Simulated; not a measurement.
One system, several functionals: LiH (rock salt), {111} plane, cut in the gap of 1.16 Å between H and Li layers, slip along 1/2<110>

Plane waves (420 eV; r2SCAN 500 eV), PAW. Every level runs on PBE's geometry and lattice, references too; where a level's own lattice differs, its energies carry a bias. One fault in a tilted cell, atoms relaxed along the normal alone, height held. The relaxation kept the symmetry of its start, so a lower minimum of less symmetry isn't excluded. Γ-centred 11×11×2 mesh, Fermi-Dirac smearing of 0.05 eV. Scalar-relativistic, no spin-orbit coupling.

| level | highest fault energy of the shifts 1/6, 1/3, 1/2 and 2/3 (J/m²) | pressure of the bulk reference at PBE's lattice (GPa) | cost of a single point against PBEsol's (rough) |
|---|---|---|---|
| LDA | 0.70 | -2.7 | 1 |
| PBEsol | (withheld) | (withheld) | 1 |
| PBE | 0.72 | 0.0 | like PBEsol |
| r2SCAN | 0.76 | (withheld) | 2 |

Problem. Fill in the missing entries.

Solution. 
- PBEsol, highest fault energy of the shifts 1/6, 1/3, 1/2 and 2/3 (J/m²): 0.74
- PBEsol, pressure of the bulk reference at PBE's lattice (GPa): -0.7
- r2SCAN, pressure of the bulk reference at PBE's lattice (GPa): 0.0
